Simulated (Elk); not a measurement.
Input and output of a self-consistent single point for MoSi₂ (P1, 3 atoms in the cell) (Elk)

Method of the run: PBE, all-electron FP-LAPW, Elk's shipped species files, LAPW+lo basis in Elk.

Input as run:

```
tasks
  0

xctype
  20

rgkmax
  8.0

gmaxvr
  14.0

nxoapwlo
  1

rmtscf
  0.91

stype
  0

swidth
  0.00367493

scale
  8.568126405

avec
   -0.3539875915    0.3539875915    0.8656705898
    0.3539875915   -0.3539875915    0.8656705898
    0.3539875915    0.3539875915   -0.8656705898

sppath
  './'

atoms
  2   : nspecies
  'Si.in'   : spfname
  2   : natoms; atposl, bfcmt below
  0.6516230000  0.6631540000  -0.0087410000    0.0 0.0 0.0
  0.3421930000  0.3151010000  -0.0234700000    0.0 0.0 0.0
  'Mo.in'   : spfname
  1   : natoms; atposl, bfcmt below
  0.0061840000  0.0217440000  0.0322110000    0.0 0.0 0.0

ngridk
  7 7 9
```

Log, with long lists cut:

```
│ Elk code version 10.2.4 │

All units are atomic (Hartree, Bohr, etc.)

│ Ground-state run starting from atomic densities │

Lattice vectors :
  -3.033010430       3.033010430       7.417175038
   3.033010430      -3.033010430       7.417175038
   3.033010430       3.033010430      -7.417175038

Unit cell volume      :    272.9268903
Brillouin zone volume :   0.9088522321

Muffin-tin inner radius fraction :   0.1000000000E-01

Nuclei treated as point charges

Species :    1 (Si)
 parameters loaded from : Si.in
 name : silicon
 nuclear charge    :   -14.00000000
 electronic charge :    14.00000000
 atomic mass :    51196.73454
 muffin-tin radius :    2.002000000
 number of radial points in muffin-tin :    397
 atomic positions (lattice), magnetic fields (Cartesian) :
   1 :   0.64543900  0.64141000  0.95904800    0.00000000  0.00000000  0.00000000
   2 :   0.33600900  0.29335700  0.94431900    0.00000000  0.00000000  0.00000000

Species :    2 (Mo)
 parameters loaded from : Mo.in
 name : molybdenum
 nuclear charge    :   -42.00000000
 electronic charge :    42.00000000
 atomic mass :    174887.9212
 muffin-tin radius :    2.366000000
 number of radial points in muffin-tin :    597
 atomic positions (lattice), magnetic fields (Cartesian) :
   1 :   0.00000000  0.00000000  0.00000000    0.00000000  0.00000000  0.00000000

Total number of atoms per unit cell :    3

Spin treatment :
 spin-unpolarised

Number of Bravais lattice symmetries :   16
Number of crystal symmetries         :    1
Crystal has no inversion symmetry
Complex Hermitian eigensolver will be used

k-point grid :      7     7     9
k-point offset :    0.000000000       0.000000000       0.000000000
k-point set is reduced with full crystal symmetry group
Total number of k-points :      441

Muffin-tin radius times maximum |G+k| :    8.000000000
 using average radius
Maximum |G+k| for APW functions       :    3.767660911
Maximum (1/2)|G+k|²                   :    7.097634368
Maximum |G| for potential and density :    14.00000000
 potential will be trimmed for |G| > 2 gkmax
Constant for pseudocharge density :    8
Radial integration step length :    4

G-vector grid sizes :     40    40    40
Number of G-vectors :    12653

Maximum angular momentum used for
 APW functions                      :    8
 outer part of muffin-tin           :    6
 inner part of muffin-tin           :    1

Total nuclear charge    :   -70.00000000
Total core charge       :    48.00000000
Total valence charge    :    22.00000000
Total excess charge     :    0.000000000
Total electronic charge :    70.00000000

Effective Wigner radius, rₛ :   0.9763822880

Number of empty states         :   12
Total number of valence states :   23
Total number of core states    :   48

Total number of local-orbitals :   26

Exchange-correlation functional :     20     0     0
 Perdew-Burke-Ernzerhof, Phys. Rev. Lett. 77, 3865 (1996)
 gradient requirement :    1
 generalised gradient approximation (GGA)

Smearing type :    0
 Gaussian
Smearing width :   0.3674930000E-02
Effective electronic temperature (K) :    1160.451112

Mixing type :    3
 Broyden mixing, J. Phys. A: Math. Gen. 17, L317 (1984)

Kohn-Sham potential initialised from atomic data

│ Self-consistent loop started │
│ Loop number : 1 │
 total energy                :     -4624.99553415
│ Loop number : 2 │
 total energy                :     -4625.37581367
RMS change in Kohn-Sham potential (target) :   0.5214701845     (  0.1000000000E-05)
Absolute change in total energy (target)   :   0.3802795183     (  0.1000000000E-03)
│ Loop number : 3 │
 total energy                :     -4625.13903670
RMS change in Kohn-Sham potential (target) :   0.5119492797     (  0.1000000000E-05)
Absolute change in total energy (target)   :   0.1417070817     (  0.1000000000E-03)
│ Loop number : 4 │
 total energy                :     -4628.54801959
RMS change in Kohn-Sham potential (target) :   0.2365965898     (  0.1000000000E-05)
Absolute change in total energy (target)   :    3.373556113     (  0.1000000000E-03)
│ Loop number : 5 │
 total energy                :     -4629.61458351
RMS change in Kohn-Sham potential (target) :   0.7912490793E-01 (  0.1000000000E-05)
Absolute change in total energy (target)   :    1.909952950     (  0.1000000000E-03)
│ Loop number : 6 │
 total energy                :     -4629.78541966
RMS change in Kohn-Sham potential (target) :   0.2114028430E-01 (  0.1000000000E-05)
Absolute change in total energy (target)   :   0.6483243893     (  0.1000000000E-03)
│ Loop number : 7 │
 total energy                :     -4629.87823651
RMS change in Kohn-Sham potential (target) :   0.1441617195E-02 (  0.1000000000E-05)
Absolute change in total energy (target)   :   0.2548979491     (  0.1000000000E-03)
│ Loop number : 8 │
 total energy                :     -4629.83912765
RMS change in Kohn-Sham potential (target) :   0.1039733398E-02 (  0.1000000000E-05)
Absolute change in total energy (target)   :   0.2461562167E-01 (  0.1000000000E-03)
│ Loop number : 9 │
 total energy                :     -4629.88365632
RMS change in Kohn-Sham potential (target) :   0.5797169521E-03 (  0.1000000000E-05)
Absolute change in total energy (target)   :   0.5068258039E-01 (  0.1000000000E-03)
│ Loop number : 10 │
 total energy                :     -4629.85645939
RMS change in Kohn-Sham potential (target) :   0.6231359269E-04 (  0.1000000000E-05)
Absolute change in total energy (target)   :   0.1452628678E-01 (  0.1000000000E-03)
│ Loop number : 11 │
 total energy                :     -4629.86062257
RMS change in Kohn-Sham potential (target) :   0.4299559241E-04 (  0.1000000000E-05)
Absolute change in total energy (target)   :   0.5316064080E-03 (  0.1000000000E-03)
│ Loop number : 12 │
 total energy                :     -4629.85986592
RMS change in Kohn-Sham potential (target) :   0.1292777773E-04 (  0.1000000000E-05)
Absolute change in total energy (target)   :   0.6237464759E-03 (  0.1000000000E-03)
│ Loop number : 13 │
 total energy                :     -4629.85947125
RMS change in Kohn-Sham potential (target) :   0.3379283105E-05 (  0.1000000000E-05)
Absolute change in total energy (target)   :   0.5506042307E-03 (  0.1000000000E-03)
│ Loop number : 14 │
 total energy                :     -4629.85934231
RMS change in Kohn-Sham potential (target) :   0.4026664120E-06 (  0.1000000000E-05)
Absolute change in total energy (target)   :   0.2665984657E-03 (  0.1000000000E-03)
│ Loop number : 15 │
 total energy                :     -4629.85932588
RMS change in Kohn-Sham potential (target) :   0.1408028573E-06 (  0.1000000000E-05)
Absolute change in total energy (target)   :   0.8307770167E-04 (  0.1000000000E-03)
Convergence targets achieved

│ Loop number : 16 │

Energies :
 Fermi                       :     0.470832960384
 sum of eigenvalues          :     -2713.16686775
 electron kinetic            :      4779.93553248
 core electron kinetic       :      4672.81829112
 Coulomb                     :     -9243.81187599
 Coulomb potential           :     -7277.37720104
 nuclear-nuclear             :     -505.606000935
 electron-nuclear            :     -10199.0345491
 Hartree                     :      1460.82867401
 Madelung                    :     -5605.12327547
 xc potential                :     -215.725199181
 exchange                    :     -162.656481135
 correlation                 :     -3.32649851523
 total energy                :     -4629.85932316

Density of states at Fermi energy :    2.956528260
 (states/Hartree/unit cell)

Estimated indirect band gap :   0.6721844627E-02
 from k-point    188 to k-point     98
Estimated direct band gap   :   0.1006519232E-01
 at k-point    229

Charges :
 core                        :    48.00000000
 valence                     :    22.00000000
 interstitial                :    6.435890467
 muffin-tins (core leakage)
  species :    1 (Si)
   atom    1                 :    11.77259270     (  0.3643190545E-02)
   atom    2                 :    11.78748725     (  0.3653929539E-02)
  species :    2 (Mo)
   atom    1                 :    40.00402958     (  0.2022213984E-05)
 total in muffin-tins        :    63.56410953
 total calculated charge     :    69.99373763
 total charge                :    70.00000000
 error                       :   0.6262367248E-02

│ Self-consistent loop stopped │
```

The run converged in 16 iterations. The count includes the last loop, which Elk runs after its targets are met.

The starting cell has typed, rounded lattice constants, without a prior relaxation at this level. Its atoms were displaced at random from the sites of space group no. 139. Spin polarisation is off. Values depend on the basis (sphere radii, cutoffs, local orbitals), which need not be converged. The log's line on a gap gives a spacing of levels on this mesh, which the program prints for metals too.

Cost on one core of a shared machine: roughly 9 min.
